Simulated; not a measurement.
Data:

```
Li2Se
1.0
    0.00000     2.97241     3.03186
    2.97241     0.00000     3.03186
    2.97241     2.97241     0.00000
Li Se
2 1
Direct
  0.25000   0.25000   0.25000
  0.75000   0.75000   0.75000
  0.00000   0.00000   0.00000
```

No spin polarisation.

Level of theory: PBEsol, spin-orbit coupling left out. k-mesh 10×10×10 (Γ-centred); smearing 0.05 eV (Fermi–Dirac).

Task: Predict the electron mass and valence-band top at Γ.

Result: The electron mass is 0.61 mₑ along k, 0.31 mₑ across (at X) and the valence-band top at Γ (three highest levels, from the VBM) is 0.00, 0.00, -0.07 eV.

The levels and masses belong to the bands next to the band gap. The cells carry an imposed strain or load. Effective masses come from finite differences of ±0.01 Å⁻¹. Along k means along the line from Γ to the band edge. Whether these cells are dynamically stable was not tested. The cell was made from Li$_{2}$Se in the anti-fluorite structure (space group Fm-3m, No. 225) by this change: uniaxial strain ε_zz = +2.00 %.
